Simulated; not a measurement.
Consider CdSe in the zinc blende structure (space group F-43m, No. 216; a = 6.196 Å). Axes: x, y, z lie along the cube axes.

Calculations: PBE, spin-orbit coupling left out.

Before the change:

Electron mass: 0.052 mₑ (at Γ)

One thing is altered: compressive biaxial strain of 1.00 % in the plane normal to [001], as in epitaxy on a mismatched substrate; the out-of-plane cell vector and the atoms relax.

### Question
Predict the new ratio −ε⊥/ε∥ and electron mass.

### Answer
The ratio −ε⊥/ε∥ amounts to 1.35; the electron mass goes from 0.052 mₑ (at Γ) to 0.056 mₑ out of plane, 0.051 mₑ in plane (at Γ).

The levels and masses belong to the bands next to the band gap. Effective masses come from finite differences of ±0.01 Å⁻¹. Stability against distortions was not tested.
